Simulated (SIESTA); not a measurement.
Input and output of a self-consistent single point for WSe2 (P6_3/mmc, 6 atoms in the cell) (SIESTA).

Method: GGA PBE+U, numerical atomic orbitals DZP, PseudoDojo PBE standard norm-conserving potentials (rewritten from UPF to PSML) run with SIESTA.

```yaml
crystal:
  lattice:
    - [3.32259, 0.00000, 0.00000]
    - [-1.66129, 2.87744, 0.00000]
    - [0.00000, 0.00000, 13.74818]
  atoms:
    - { symbol: W, position: [0.66667, 0.33333, 0.75000] }
    - { symbol: W, position: [0.33333, 0.66667, 0.25000] }
    - { symbol: Se, position: [0.33333, 0.66667, 0.87100] }
    - { symbol: Se, position: [0.66667, 0.33333, 0.12900] }
    - { symbol: Se, position: [0.66667, 0.33333, 0.37100] }
    - { symbol: Se, position: [0.33333, 0.66667, 0.62900] }
```

Reference input (self-consistent single point, DFT, GGA PBE, numerical atomic orbitals DZP, PseudoDojo PBE standard norm-conserving potentials (rewritten from UPF to PSML)): XC.functional = GGA; XC.authors = PBE; potentials = PseudoDojo PBE standard; PAO.BasisSize = DZP; PAO.EnergyShift = 0.005 Ry; MeshCutoff = 350 Ry; kgrid.MonkhorstPack = 6 6 2; OccupationFunction = FD; ElectronicTemperature = 10 K; MaxSCFIterations = 150; SCF.Mixer.Method = Pulay; SCF.Mixer.Weight = 0.25. This run's input differs from it in these lines:

```diff
@@ -38,2 +38,11 @@
 ElectronicTemperature        10 K
+DFTU.ProjectorGenerationMethod 2
+DFTU.CutoffNorm              0.9
+DFTU.FirstIteration          true
+%block DFTU.proj
+  W 1
+  n=5 2
+  7.00 0.00
+  0.00 0.00
+%endblock DFTU.proj
```

Log, with long lists cut:

```
        iscf     Eharris(eV)        E_KS(eV)     FreeEng(eV)     dDmax    Ef(eV) dHmax(eV)
   scf:    1   -17243.041469   -17288.379741   -17288.379741  1.639751 -1.954572 16.979020
   scf:    2   -17289.603033   -17302.060402   -17302.060402  0.587132 -3.579209  4.738809
   scf:    3   -17304.301939   -17304.306882   -17304.306882  0.219945 -2.986736  1.751754
   scf:    4   -17304.271113   -17304.470542   -17304.470542  0.099011 -3.833765  1.164722
hubbard_term: recalculating local occupations    2
hubbard_term: maximum change in local occup.    0.125719
hubbard_term: recalculating Hamiltonian
   [... lines left out ...]
hubbard_term: recalculating local occupations   19
hubbard_term: maximum change in local occup.    0.000204
   scf:   27   -17304.398738   -17304.398738   -17304.398738  0.000320 -3.968207  0.000457
hubbard_term: recalculating local occupations   20
hubbard_term: maximum change in local occup.    0.000151
   scf:   28   -17304.398776   -17304.398776   -17304.398776  0.000160 -3.968190  0.000043
hubbard_term: recalculating local occupations   21
hubbard_term: maximum change in local occup.    0.000152
   scf:   29   -17304.398775   -17304.398775   -17304.398775  0.000004 -3.968207  0.000019
SCF Convergence by DM+H criterion
max |DM_out - DM_in|         :     0.0000036905
max |H_out - H_in|      (eV) :     0.0000190994
DFT+U population converged by dTol_pop criteria:
max |pop(DFT+U)_i - pop(DFT+U)_j|:     0.0001521714
SCF cycle converged after 29 iterations

Using DM_out to compute the final energy and forces
hubbard_term: recalculating local occupations   22
hubbard_term: maximum change in local occup.    0.000152
hubbard_term: recalculating Hamiltonian and forces

siesta: E_KS(eV) =           -17304.3989

siesta: E_KS - E_eggbox =    -17304.3989

siesta: Atomic forces (eV/Ang):
     1   -0.000178    0.000103    0.000006
     2    0.000178   -0.000103   -0.000006
     3    0.000090   -0.000052    1.428842
     4   -0.000090    0.000052   -1.428842
     5   -0.000090    0.000052    1.428848
   [... lines left out ...]
siesta: FreeEng =    -17304.398902
   [... lines left out ...]
siesta:    -0.038811    0.000261   -0.000000
siesta:     0.000261   -0.038509    0.000000
siesta:    -0.000000    0.000000   -0.065486

siesta: Cell volume =        131.440233 Ang**3

siesta: Pressure (static):
siesta:                Solid            Molecule  Units
siesta:           0.00051845          0.00025587  Ry/Bohr**3
siesta:           0.04760217          0.02349259  eV/Ang**3
siesta:          76.26709067         37.63928489  kBar
```

The run converged in 29 iterations. Against the reference run the pressure goes from 7.00 to 7.63 GPa, the largest force goes from 1.355 to 1.429 eV/Å and the gap on the mesh goes from 1.237 to 1.173 eV.

The starting cell comes from a database of computed structures (which also holds hypothetical and non-ambient phases and stackings), without a prior relaxation at this level. Its lattice was rescaled by a random factor within 2.5 % of one. Spin-orbit coupling is off. Spin polarisation is off. The U value is a test value, and with U on an open shell several self-consistent states can exist. Values carry the incompleteness of an atom-centred basis. With a pressure of about 8 GPa the cell is away from its equilibrium volume at this level. Forces in this geometry exceed 1 eV/Å.

Cost on one core of a shared machine: roughly 70 s.
